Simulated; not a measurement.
Step by step: energy of the reaction between neutral defects in Si (diamond, Fd-3m)

Consider the energy of the reaction between neutral defects in Si (diamond, Fd-3m). Reaction: cell B + cell C → cell A + 64 Si (diamond). Negative: the products are lower in energy.

A: a supercell of 64 sites of Si (diamond, Fd-3m) with two empty Si sites amid 4 Si; Sb off the lattice sites (6 Si at 2.88 Å); the closest two of these centres are 1.2 Å apart, the farthest 2.4 Å; an odd number of electrons; spin state with PBE: no moments (the real neutral antimony–vacancy pair holds one unpaired electron, so this cell's energy may be somewhat too high).

B: a supercell of 64 sites of Si (diamond, Fd-3m) with Sb on a Si site (4 Si at 2.58 Å); an odd number of electrons; spin state with PBE: no moments.

C: a supercell of 64 sites of Si (diamond, Fd-3m) with one empty Si site amid 4 Si; spin state with PBE: run without spin.

Setting: static, neutral cells (PAW) whose structures rest at the PBE level. The program runs with its default PAW set. Other levels take these structures. The lattices are those relaxed with PBE, so at other levels the solids can be strained, which adds to the spread. Larger cells are relaxed from a start prepared with the learned potential CHGNet till forces fall under 0.03 eV/Å, which some starts already meet. A dispersion term (D3(BJ), or D4 for r2SCAN) was computed beside these levels and is taken off wherever the name lacks it. Spin-orbit coupling is left out.

Total energies of the cells in eV, at zero smearing width. They compare only within one column; the weights balance every element.

```
cell                 atoms  weight           PBE     r2SCAN+D4
-------------------  -----  ------  ------------  ------------
A: Si:Sb_i + 2 V_Si     63      +1  -45901.57639  -46125.02251
B: Si:Sb_Si             64      −1  -46539.43123  -46766.78767
C: Si:V_Si              63      −1  -40052.38669  -40264.35632
Si (diamond)            64      +1  -40691.69042  -40907.53775
```

PBE: (-45901.57639) − (-46539.43123) − (-40052.38669) + (-40691.69042) = -1.449 eV.

r2SCAN+D4: (-46125.02251) − (-46766.78767) − (-40264.35632) + (-40907.53775) = -1.416 eV.

What follows from the PBE value: Per mole of the reaction as written, -1.449 eV × 96.485 = -139.8 kJ.
